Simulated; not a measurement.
Input:

```xyz
8
Lattice="2.2549 -2.6257 0.0000 2.2549 2.6257 0.0000 0.0000 0.0000 12.5146" Properties=species:S:1:pos:R:3 pbc="T T T"
Sn     2.2549     2.2450     0.0497
Sn     2.2549    -2.2450     6.3069
Sn     2.2549     0.3805     2.8191
Sn     2.2549    -0.3805     9.0763
O      2.2549     0.1730     0.6932
O      2.2549    -0.1730     6.9504
O      2.2549     2.4524     2.1756
O      2.2549    -2.4524     8.4328
```

No spin polarisation.

Calculations: r2SCAN+rVV10, no spin-orbit coupling. k-mesh 10×10×3 (Γ-centred); smearing 0.05 eV (Fermi–Dirac).

Task: What is the computed gap character?

Result: Indirect, Γ → k = (0, 0.400, 0) in the run's primitive reciprocal basis.

Task: What is the computed valence-band top at Γ (three highest levels, from the VBM)?

Result: 0.00, -1.51, -2.53 eV.

Task: Estimate the band gap.

Result: 1.82 eV.

Task: Estimate the smallest direct gap.

Result: 2.17 eV.

Load acts through the strain it causes; cell and atoms are relaxed under it. Stability against distortions was not tested. The cell was made from SnO (a layered crystal, relaxed from a Cmc2_1 start to space group Cmce, No. 64) by this change: pressure −1 GPa.
